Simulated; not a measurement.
Consider the following.

End structure of the (113) surface of silicon, from a spin-polarised start, 1 pair of surface atoms bonded, Cl on both atoms of one pair (paired Si at depth 0.0 Å) alone (bottom of the slab: built like the top, H on every dangling bond, free):

```
CELL_PARAMETERS angstrom
      7.73575     0.00000     0.00000
      1.93394     6.41414     0.00000
      0.00000     0.00000    33.00000
ATOMIC_POSITIONS crystal
  Si 0.08931 0.00985 0.28910
  Si 0.40367 0.00458 0.28853
  Si 0.40151 0.35591 0.29781
  Si 0.91910 0.36281 0.29824
  Si 0.13526 0.46749 0.33644
  Si 0.63768 0.44332 0.33293
  Si 0.53917 0.80987 0.34617
  Si 0.05046 0.82727 0.34829
  Si 0.27637 0.90695 0.38724
  Si 0.76882 0.91070 0.38243
  Si 0.68064 0.27223 0.39641
  Si 0.18308 0.27361 0.39776
  Si 0.41073 0.36396 0.43483
  Si 0.90768 0.36304 0.43440
  Si 0.81721 0.72894 0.44586
  Si 0.31916 0.72503 0.44865
  Si 0.54545 0.81818 0.48466
  Si 0.04545 0.81818 0.48466
  Si 0.95455 0.18182 0.49715
  Si 0.45455 0.18182 0.49715
  Si 0.68271 0.27118 0.53586
  Si 0.18095 0.27456 0.53347
  Si 0.08866 0.63615 0.54694
  Si 0.59286 0.63700 0.54729
  Si 0.81909 0.72802 0.58538
  Si 0.31688 0.72729 0.58358
  Si 0.22422 0.09238 0.59518
  Si 0.73051 0.08977 0.59942
  Si 0.95920 0.19086 0.63572
  Si 0.44976 0.17626 0.63385
  Si 0.36380 0.53736 0.64568
  Si 0.86154 0.55699 0.64936
  Si 0.09650 0.64976 0.68291
  Si 0.57930 0.64368 0.68283
  Si 0.40987 0.99283 0.69300
  Si 0.09491 0.99700 0.69354
  H  0.04197 0.91553 0.25089
  H  0.49172 0.91409 0.24944
  H  0.37173 0.46836 0.25775
  H  0.89222 0.47655 0.25835
  Cl 0.47073 0.12659 0.74607
  Cl 0.97392 0.12833 0.74741
```

Set-up: 42 atoms, 16.9 Å thick at the start with caps and adatoms; mesh 4x5x1; 0.025 eV smearing; dipole correction on; 4 atoms held, the rest relaxed; no symmetry held; spin-polarised from one start with parallel moments (other orders not tried), ending with about 2.0 μB a cell; orders that need a larger cell were not tried, no spin-orbit, no U. It is one candidate, not shown to be the stable structure of the face.

Task: Predict the gap of the slab on its k-mesh from PBE.

Result: 0.31 eV

Task: What is the computed highest filled level below the top vacuum level (PBE)?

Result: 5.33 eV
